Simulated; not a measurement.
Cost and result by functional for the adsorption energy of H on the 1x1 (111) surface of ScAl3 (cut with top plane 3 Al + Sc), one in a 1x1 cell, started at the site 'bridge Al-Al (span 2.9 Å)', in the program (plane waves, PAW). Single points on the PBE structure, on one kind of machine; costs are rough ratios of the slab run's core time (references not counted) to the cheapest single point. r2SCAN's cost holds its higher cutoff (500 against 420 eV). Differences are taken against r2SCAN for comparison alone: no measured value is at hand, so the table doesn't rank accuracy.

Host crystal: ScAl3, a metal or without a clear band gap (PBE).

Model: 17-atom slab, 7.4 Å thick at the start under the adsorbate (thin: gaps and levels are the slab's own), 6x6x1 mesh, Fermi-Dirac 0.1 eV, dipole correction, 8 atoms held, the rest relaxed; symmetry of the start imposed; no spin, no spin-orbit, no U, no dispersion correction. At the end H sits in a threefold hollow, 1.90 Å from two Al and 2.04 Å from one Sc. In PBE it is, or lies within 0.03 eV of, the lowest of the starts that converged. These notes are the PBE run's. Adsorption energies are against ½ H2(g). A negative adsorption energy means that the adsorbate is more stable on the surface than in its reference.

```csv
functional,relative cost,adsorption energy (eV),less r2SCAN (eV)
RPBE,1,-0.24,0.18
r2SCAN,2,-0.42,0.00
PBE (the relaxed run's value),–,-0.36,0.06
```

The values span 0.18 eV, while the single points' costs differ by a factor of roughly 2. Differences are of unrounded values.

The program is an electronic-structure code.
